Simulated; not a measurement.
**(BeTe)n/(MgS)m (110) superlattices, zinc blende type**

Atoms and period relaxed at a fixed in-plane lattice; gaps on the mesh and listed points. Materials are held in the type named, stable or not.

The numbers are results of PBE (plane waves to 420 eV, PAW), not measurements. Spin–orbit coupling is left out; with elements this heavy it can move edges by tenths of an eV.

```
n/m       in-plane lattice  period (Å)  PBE gap (eV)
--------  ----------------  ----------  ------------
(1) 7/7               BeTe       28.14          1.72
(2) 1/7                 Si       16.62          2.00
(3) 4/4                 Si       16.49          1.55
(4) 7/7                 Si       28.91          1.34
(5) 8/6                 Si       28.85          1.42
(6) 14/6                Si       41.09          1.39
```
